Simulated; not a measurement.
# TiN: response to strain

The reference is TiN in the rock salt structure (space group Fm-3m, No. 225; a = 4.2476 Å; relaxed with 0.1 eV smearing). Axes: x, y, z lie along the cube axes.

Strains are applied to the cell and any free atomic positions relax; under biaxial strain the out-of-plane vector relaxes too.

Levels (PAW): PBE (420 eV, no spin-orbit coupling); r2SCAN (500 eV, no spin-orbit coupling).

The base cell above is that of PBE; each level relaxes its own structures.

Notes on the quantities. energy relative to the base: free energy F.

| case | energy relative to the base, PBE | energy relative to the base, r2SCAN |
|---|---|---|
| biaxial strain −4.72 %, plane normal [001], relaxed out of plane | +105 meV/atom | +110 meV/atom |
| biaxial strain −4.61 %, plane normal [001], relaxed out of plane | +99 meV/atom | … |
| biaxial strain +1.20 %, plane normal [001], relaxed out of plane | +5.3 meV/atom | +5.6 meV/atom |
| isotropic strain −5.73 % | +0.296 eV/atom | … |
| isotropic strain −3.83 % | +124 meV/atom | … |
| isotropic strain −0.89 % | +6.1 meV/atom | +6.4 meV/atom |
| isotropic strain +1.28 % | +12 meV/atom | +12 meV/atom |
| uniaxial strain ε_xx = +2.88 % | +13 meV/atom | … |
| uniaxial strain ε_zz = +2.01 % | +6.4 meV/atom | +6.8 meV/atom |
| tensor shear ε_xz = +0.22 % | +0.1 meV/atom | … |
| tensor shear ε_xz = +1.63 % | +5.2 meV/atom | +5.7 meV/atom |

Task: Some entries are withheld; estimate them.

Result: 
- biaxial strain −4.61 %, plane normal [001], relaxed out of plane, energy relative to the base, r2SCAN: +105 meV/atom
- isotropic strain −5.73 %, energy relative to the base, r2SCAN: +0.311 eV/atom
- isotropic strain −3.83 %, energy relative to the base, r2SCAN: +131 meV/atom
- uniaxial strain ε_xx = +2.88 %, energy relative to the base, r2SCAN: +13 meV/atom
- tensor shear ε_xz = +0.22 %, energy relative to the base, r2SCAN: +0.1 meV/atom

The two levels differ by at most about 16 meV/atom. Near ties aside, they put the cases in the same order.

Stability against distortions was not tested. The final runs are not spin-polarised. An odd electron count without spin: TiN.
